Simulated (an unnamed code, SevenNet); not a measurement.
For WO3 (P6/mmm, No. 191, 12 atoms in the cell; start mp-545665; a measured phase of this formula has another space group), the machine-learned potential SevenNet-0 (trained on PBE and PBE+U data) gives:

| Property | Value |
|---|---|
| lattice constant a | 7.506 Å |
| lattice parameter c | 3.861 Å |

Question: What does PBEsol (unnamed code, PAW) give for the same quantities?

Answer: 
- lattice constant a: 7.390 Å (shrinks by 1.5 %)
- lattice parameter c: 3.800 Å (falls by 1.6 %)

Changes are worked out from the printed values.

Unless a cell is named, each level is at its own relaxed cell (SevenNet-0 15.70, PBEsol 14.97 Å³/atom).

Levels without +SOC leave out spin–orbit coupling, which shifts energies and cells of such heavy elements.

Caveats: the relaxation could not lower the start's symmetry, so the cell can be a saddle point above a distorted one (SevenNet-0, PBEsol). The unnamed code's density-functional and Hartree–Fock values are scalar-relativistic unless marked +SOC, with PAW data made under PBE.

A start named mp-… is a Materials Project structure, which need not be a measured phase.
